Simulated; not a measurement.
Structures of equal composition on the (111) surface of fcc Au: a pseudomorphic layer of Fe in the host's stacking; a pseudomorphic layer of Fe in the other hollow. The slabs share one bottom face, and each structure is named by its start. These are constructed structures in small cells; real faces may alloy, dewet or reconstruct in larger ones, and not all known structures of the face are among them. Slabs of six Au layers (about 12 Å) under the Fe layer, Fermi-Dirac smearing of 0.1 eV. Bottom of the slabs: a bare face, its two planes held. Relaxed from the named starts with such symmetry as they have, on meshes of like density; energies extrapolated to zero smearing; no spin-orbit coupling, no U. Spin-polarised runs, if any, are marked in brackets, and their order is one that fits the cell; the others ran without spin.

Level of theory: PBE (plane waves to 420 eV, PAW).

Q: Put the candidates in order of energy per 1x1 cell, lowest first, for PBE.

A: a pseudomorphic layer of Fe in the host's stacking (0.000 eV [spin, 3.0 μB a cell]), a pseudomorphic layer of Fe in the other hollow (0.024 eV [spin, 3.1 μB a cell])
